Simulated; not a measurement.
# Bi2SO2, element substitutions

Start from Bi$_{2}$SO$_{2}$ (space group Pnnm, No. 58; a = 3.8232 Å, b = 11.9070 Å, c = 3.8192 Å; a cell from a computed database, its experimental status unchecked).

Each row replaces one element on all its sites; cell and atoms are relaxed.

Level of theory: PBEsol, scalar-relativistic without spin-orbit coupling.

| change | band gap | shortest interatomic distance |
|---|---|---|
| base | 0.77 eV | 2.278 Å |
| Bi → P | 0.35 eV | ___ |
| S → P | ___ | ___ |
| Bi → Al | 2.09 eV | 1.877 Å |

**Question.** Complete the table.

**Answer.** 
- Bi → P, shortest interatomic distance: 1.516 Å
- S → P, band gap: zero
- S → P, shortest interatomic distance: 2.301 Å

Spin-orbit coupling, missing from the scalar runs, can matter with Bi. Stability against distortions was not tested. As relaxed here, P2SO2, Bi2PO2 and Al2SO2 are hypothetical phases, not in the database extracts checked. The final runs are not spin-polarised. An odd electron count without spin: Bi2PO2. P2SO2, Bi2PO2 (to I4/mmm) and Al2SO2 (to Immm) changed shape or symmetry markedly on relaxing and may have left the parent's structure type.
